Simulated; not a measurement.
Starting structure for the (111) surface of silicon, B on one of 1 surface atoms, no caps (bottom of the slab: built like the top, H on every dangling bond, free).

```
CELL_PARAMETERS angstrom
      3.86787     0.00000     0.00000
     -1.93394     3.34968     0.00000
      0.00000     0.00000    28.00000
ATOMIC_POSITIONS crystal
  Si 0.00000 0.00000 0.34315
  Si 0.33333 0.66667 0.37134
  Si 0.33333 0.66667 0.45594
  Si 0.66667 0.33333 0.48413
  Si 0.66667 0.33333 0.56873
  Si 0.00000 0.00000 0.59692
  Si 0.00000 0.00000 0.68151
  B  0.33333 0.66667 0.70971
  H  0.00000 0.00000 0.29029
```

Level of theory: PBE (plane waves to 420 eV, PAW).

Model: 9-atom slab, 11.7 Å thick at the start with caps and adatoms (thin: gaps and levels are the slab's own), 9x9x1 mesh, Fermi-Dirac 0.025 eV, dipole correction, 2 atoms held, the rest relaxed; symmetry of the start imposed; no spin, no spin-orbit, no U. Held atoms (counted from 1): 4, 5.

Problem. Which atoms move most when this structure relaxes, how far, and what energy is gained?

Solution. the energy falls by 1.33 eV. In PBE it lies 0.26 eV a 1x1 cell over the lowest computed structure of the same composition (B on one of 1 atoms under the surface, no caps). Moves over a fifth of the largest (Å, atoms counted from 1):

```tsv
atom	Δx	Δy	Δz
B8	0.00	0.00	-0.62
```

Path of the relaxation:

| step | E − E_final (eV) | largest force component (eV/Å) |
|---|---|---|
| 1 | 1.326 | 3.562 |
| 2 | 0.386 | 2.135 |
| 3 | 0.070 | 0.619 |
| 4 | 0.003 | 0.179 |
| 5 | 0.000 | 0.024 |
| 6 | 0.000 | 0.024 |
